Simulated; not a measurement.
## What uniaxial strain ε_xx = +2.44 % does to B

Base system: B in a hypothetical metallic structure, not one of boron's stable icosahedral forms (space group Cmce, No. 64; a = 2.938 Å, b = 5.324 Å, c = 3.264 Å). Axes: x, y, z lie along a, b, c of the conventional cell.

Now apply this change: the cell is stretched by 2.44 % along x with no lateral relaxation, atoms relaxed at fixed cell.

Calculations: PBE (PAW; 420 eV plane waves; no spin-orbit coupling). Γ-centred 13×13×10 mesh, Fermi–Dirac width 0.05 eV.

The volume per atom grows by 0.16 Å³ to 6.54 Å³ and the space group remains Cmce (No. 64). The energy goes up by 6.4 meV/atom and the band gap stays zero. The largest internal atomic displacement comes out as 0.002 Å and the stress (xx, yy, zz, yz, xz, xy; compression positive) amounts to (-12.4, -2.3, -2.9, 0.0, 0.0, 0.0) GPa (rough).

For a metal this mesh is rough: anisotropic stresses are uncertain by several tenths of a GPa, and small strain energies follow. No symmetry-breaking start was tried, so stability is untested.
